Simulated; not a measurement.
**Relaxation of the atoms of the (101) slab of Al3Sc (cut from a parent of space group no. 221; 12 atoms in the cell) at several settings**

```
Al3Sc
1.0
    4.10000     0.00000     0.00000
    0.00000     5.79828     0.00000
    0.00000     0.00000    23.24790
Sc Al
3 9
Direct
  0.99607   0.45407   0.40606
  0.00440   0.95765   0.52960
  0.00457   0.45504   0.65606
  0.50340   0.20762   0.34438
  0.00594   0.96743   0.40616
  0.50196   0.71011   0.34482
  0.50617   0.70837   0.46663
  0.99705   0.46209   0.53184
  0.49163   0.21713   0.46925
  0.49834   0.21143   0.59290
  0.98675   0.95763   0.65590
  0.50372   0.71522   0.59638
```

Base: PBE, PAW files. Its settings: kpoints.mp_grid.grid = 7 5 1; hamiltonian.xc = pbe; hamiltonian.pseudopotentials = {kind: paw} (the program's default PAW files); scf.occupations.method = gaussian; scf.occupations.width = 0.1 eV.

Each line gives the change from the base single point and the result:

- atoms moved at random; relax: default → atoms; relax.f_tol: default → 0.1 eV/Å: pressure averaged over the cell with its vacuum -0.55 GPa; largest force (vector length) 0.027 eV/Å; relaxation steps 4; free energy against the base single point -17.0 meV/atom.
- atoms moved at random; relax: default → atoms; relax.f_tol: default → 0.005 eV/Å: pressure averaged over the cell with its vacuum -0.54 GPa; relaxation steps 6; free energy against the base single point -17.0 meV/atom.
- relax: default → atoms: pressure averaged over the cell with its vacuum -0.54 GPa; largest force (vector length) 0.008 eV/Å; relaxation steps 5; free energy against the base single point -17.0 meV/atom.

The starting cell has typed, rounded lattice constants, without a prior relaxation at this level. The slab is cut from that crystal. Its faces are unrelaxed in the base single point only: the other runs relax the atoms in the fixed cell. Its atoms were displaced at random. The two faces of this cut differ, and no dipole correction was used.

Keys are those of the program.
